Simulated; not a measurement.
# Pressure series in AlNi3

Start from a hypothetical hexagonal polymorph of AlNi3 (space group P6_3/mmc, No. 194; a = 5.004 Å, c = 4.027 Å; weakly magnetic (sensitive to the mesh)). The known phase of AlNi3 is cubic (L1₂, Pm-3m).

Cell and atoms are relaxed at each pressure.

Method: plane-wave PAW DFT at the PBEsol level (unnamed code 420 eV), scalar-relativistic without spin-orbit coupling.

Notes on the quantities. enthalpy: H = E + PV relative to the base's energy.

```tsv
change	volume per atom	largest site moment	enthalpy
base	10.92 Å³	0.17 μB	–
pressure −2 GPa	11.03 Å³	0.18 μB	-0.14 eV/atom
pressure −1 GPa	10.97 Å³	0.18 μB	-0.07 eV/atom
pressure 0.3 GPa	10.90 Å³	0.17 μB	+0.02 eV/atom
pressure 0.7 GPa	10.88 Å³	0.17 μB	+0.05 eV/atom
pressure 1.5 GPa	10.84 Å³	0.17 μB	+0.10 eV/atom
pressure 3 GPa	10.76 Å³	0.17 μB	+0.20 eV/atom
pressure 5 GPa	10.66 Å³	0.17 μB	+0.34 eV/atom
pressure 7.5 GPa	10.55 Å³	0.17 μB	+0.50 eV/atom
pressure 10 GPa	10.44 Å³	0.17 μB	+0.67 eV/atom
```

Other magnetic orders, which the real material may have, were not ruled out. Load acts through the strain it causes; cell and atoms are relaxed under it. No phonon test of stability was made. No other phases were tried under pressure. Starting moments died away, wholly or in part, for the base; another magnetic solution may exist.
